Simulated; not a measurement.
## How far PBE and r2SCAN part for HgTe, 5 layers

Start from HgTe in the zinc blende structure (space group F-43m, No. 216; a = 6.6507 Å). Axes: x, y, z lie along the cube axes.

(Cell as relaxed with PBE.)

Levels (PAW): PBE (420 eV, without spin-orbit coupling); r2SCAN (500 eV, without spin-orbit coupling).

Each level relaxes its own structure.

```json
[
 {"base": "volume per atom", "PBE": "36.77 Å³", "r2SCAN": "35.49 Å³"},
 {"base": "lattice parameter a", "PBE": "6.651 Å", "r2SCAN": "6.573 Å"},
 {"base": "band gap", "PBE": "zero", "r2SCAN": "zero"}
]
```

Now apply this change: a free-standing slab of 5 layers (10 atoms, 2 a layer) is cut normal to [110], with 15 Å of vacuum and the in-plane cell held at bulk.

| quantity | PBE | r2SCAN |
|---|---|---|
| excess energy per area of both faces (slab less bulk energy over the cell's area: twice a surface energy) (uncertain by up to 0.05 J/m²) | 0.23 J/m² | 0.31 J/m² |
| band gap | 0.36 eV | 0.62 eV |
| gap character | direct at Γ | direct at Γ |
| valence-band top at Γ (three highest levels, from the VBM) | 0.00, -0.22, -0.39 eV | 0.00, -0.23, -0.40 eV |

PBE's excess energy per area of both faces lies 0.08 J/m² below r2SCAN's; PBE's band gap lies 0.26 eV below r2SCAN's; the two agree on the gap character. Neither level is exact; r2SCAN is the comparison here, not a measurement.

Slab and bulk use different k-meshes, which limits the precision of the excess energy. Spin-orbit coupling, missing from the scalar runs, can matter with Hg and Te. Whether these cells are dynamically stable was not tested. The final runs are not spin-polarised. The zero gap of bulk HgTe is a property of the material: it is a semimetal with inverted bands, whose filled and empty states touch at Γ by symmetry. k-point labels follow each cell's own Brillouin zone.
